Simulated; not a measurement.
Terminations of the (100) surface of fcc Ag, measured from the surface 'clean 1x1'. Atoms come from or go to: Ag: fcc Ag, Al: fcc Al, Au: fcc Au, Co: hcp Co, ferromagnetic, In: tetragonal indium, Ir: fcc Ir, Rh: fcc Rh, Sc: hcp Sc, Si: silicon, Sn: beta tin, W: bcc W. ΔE is the energy of forming the row's surface from that one (negative: more stable at these reservoirs); the vacuum level's shift is aligned on the shared bottom. No zero-point or thermal terms. These are constructed structures in small cells; real faces may alloy, dewet or reconstruct in larger ones, and not all known structures of the face are among them. Slabs of about 10 Å with all that they carry, Fermi-Dirac smearing of 0.1 eV. Bottom of the slabs: a bare face, its two planes held. Relaxed from the named starts with such symmetry as they have, on meshes of like density; energies extrapolated to zero smearing; no spin-orbit coupling, no U. Spin-polarised runs, if any, are marked in brackets, and their order is one that fits the cell; the others ran without spin. A dash marks a value that is undefined for that row (no clear gap, or no work function of a gapped slab) or was not read reliably on its mesh.

Computed with PBE (plane waves to 420 eV, PAW).

| surface | atoms added per 1x1 | ΔE per 1x1 (eV) | shift of the vacuum level (eV) | work function (eV) |
|---|---|---|---|---|
| a layer of Si in place of the second plane | -1 Ag, +1 Si | 0.71 | -0.02 | 4.25 |
| one row in 2 of the top plane missing | -0.5 Ag | 0.10 | -0.13 | 4.15 |
| a pseudomorphic layer of Rh in the host's stacking | +1 Rh | 1.44 | 0.83 | 5.08 |
| a layer of Sc in place of the second plane | -1 Ag, +1 Sc | -0.37 | -0.40 | 3.76 |
| a pseudomorphic layer of Au in the host's stacking | +1 Au | -0.09 | 0.73 | 5.00 |
| a layer of Rh in place of the second plane | -1 Ag, +1 Rh | (withheld) | 0.07 | 4.35 |
| a layer of Co in place of the second plane [spin, 1.7 μB a cell] | -1 Ag, +1 Co | 1.10 | 0.02 | 4.29 |
| a layer of Al in place of the second plane | -1 Ag, +1 Al | -0.21 | -0.19 | 4.07 |
| a layer of W in place of the second plane | -1 Ag, +1 W | 1.90 | -0.21 | 4.11 |
| a layer of In in place of the second plane | -1 Ag, +1 In | 0.17 | 0.18 | 4.45 |
| a layer of Ir in place of the second plane | -1 Ag, +1 Ir | (withheld) | 0.03 | 4.33 |
| a pseudomorphic layer of Sn in the host's stacking | +1 Sn | -0.21 | -0.21 | 4.07 |

Q: Fill in the missing entries.

A: 
- a layer of Rh in place of the second plane, ΔE per 1x1 (eV): 0.78
- a layer of Ir in place of the second plane, ΔE per 1x1 (eV): 1.34
